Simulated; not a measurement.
An input (Kohn–Sham DFT with the PBEsol functional, run with PAW and 420 eV plane waves, spin-orbit coupling left out; the run started spin-polarised, with starting moments not shown here, and ended ferromagnetic):

Input:
```yaml
crystal:
  lattice:
    - [2.3937591846, 1.3820375096, 4.5708565324]
    - [-2.3937591846, 1.3820375096, 4.5708565324]
    - [0, -2.7640750193, 4.5708565324]
  atoms:
    - { symbol: Li, position: [0.3608706626, 0.3608706626, 0.3608706626] }
    - { symbol: Li, position: [0.6391293374, 0.6391293374, 0.6391293374] }
    - { symbol: Co, position: [0.1630824616, 0.1630824616, 0.1630824616] }
    - { symbol: Co, position: [0.8369175384, 0.8369175384, 0.8369175384] }
    - { symbol: O, position: [0.2058898753, 0.566983782, 0.9491437582] }
    - { symbol: O, position: [0.7941101247, 0.433016218, 0.0508562418] }
    - { symbol: O, position: [0.566983782, 0.9491437582, 0.2058898753] }
    - { symbol: O, position: [0.433016218, 0.0508562418, 0.7941101247] }
    - { symbol: O, position: [0.9491437582, 0.2058898753, 0.566983782] }
    - { symbol: O, position: [0.0508562418, 0.7941101247, 0.433016218] }
basis: { ecutwfc: 420, ecutrho_ratio: 4, xc_grid: 2, fft_grid_basis: typed }
kpoints: { mp_grid: { grid: [10, 10, 10] } }
hamiltonian:
  xc: pbesol
  dispersion: none
  pseudopotentials: { kind: paw }
magnetization: { spin_polarized: true }
scf: { occupations: { method: fermi_dirac, width: 0.05 } }
output: { forces: true, stress: true }
checkpoint: { write: state.ck, write_every: 1000 }
```

**Question.** Which set-up lines will the program print for symmetry, k-points, plane waves at Γ and bands?

**Answer.** Space group R-3 (ITA 148) with 6 operations, k-points 172 of 1000, 1737 plane waves at Γ, 51 bands.

The k-mesh was thinned below the usual density for a cell of low symmetry. A substituted structure can be a hypothetical phase: it was relaxed in the symmetry of its start and not tested for stability. No Hubbard U is applied, and the spin state is the run's own (LiCoO3 ferromagnetic); such oxides and halides can in reality be antiferromagnetic insulators.
